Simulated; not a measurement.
**Nb, response to strain**

The parent structure is Nb in the bcc (W type) structure (space group Im-3m, No. 229; a = 3.2484 Å; relaxed with 0.1 eV smearing). Axes: x, y, z lie along the cube axes.

Strains are applied to the cell and any free atomic positions relax; under biaxial strain the out-of-plane vector relaxes too.

All numbers come from LDA/PAW, no spin-orbit coupling.

Candidates:
(a) biaxial strain −1.00 %, plane normal [001], relaxed out of plane
(b) biaxial strain −3.00 %, plane normal [001], relaxed out of plane
(c) biaxial strain +3.00 %, plane normal [001], relaxed out of plane
(d) biaxial strain +1.00 %, plane normal [001], relaxed out of plane

Task: Order them by out-of-plane strain, highest first.

Result: (b) biaxial strain −3.00 %, plane normal [001], relaxed out of plane (+3.17 %), (a) biaxial strain −1.00 %, plane normal [001], relaxed out of plane (+1.05 %), (d) biaxial strain +1.00 %, plane normal [001], relaxed out of plane (-1.09 %), (c) biaxial strain +3.00 %, plane normal [001], relaxed out of plane (-3.29 %)

Stability against distortions was not tested. All final runs are without spin polarisation.
